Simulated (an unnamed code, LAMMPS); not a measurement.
Crystalline Si, 1000 atoms, one frame of classical dynamics at 600 K, cell scaled from the potential's lattice parameter to the PBE one and held. Cell 27.35 × 27.35 × 27.35 Å, Si1000, 1000 atoms. Prepared with modified Tersoff potential of Kumagai et al. (Si.tersoff.mod) (LAMMPS): 30 ps at 600 K at fixed volume, last frame. 

Basis: localised support functions (accuracy medium) on a full density matrix. k-points: zone centre alone; occupations: Fermi-Dirac, 0.052 eV; spin polarisation not allowed. No spin-orbit coupling.

**Question.** Predict the energy, gap and bonding from PBE, support functions at accuracy medium on the grid of 420 eV (unnamed code).

**Answer.** 
energy of this one frame (with the electrons' smearing term) over the static perfect crystal, per atom: 57 meV/atom
Kohn-Sham gap of the cell on its k-mesh: 0.46 eV
coordination (neighbours within 2.766 Å): 100.0 % 4-fold
Si-Si bonds, mean ± spread: 2.374 ± 0.067 Å
bond angles, mean ± spread: 109.4° ± 3.9°
pressure (static part): 0.34 GPa
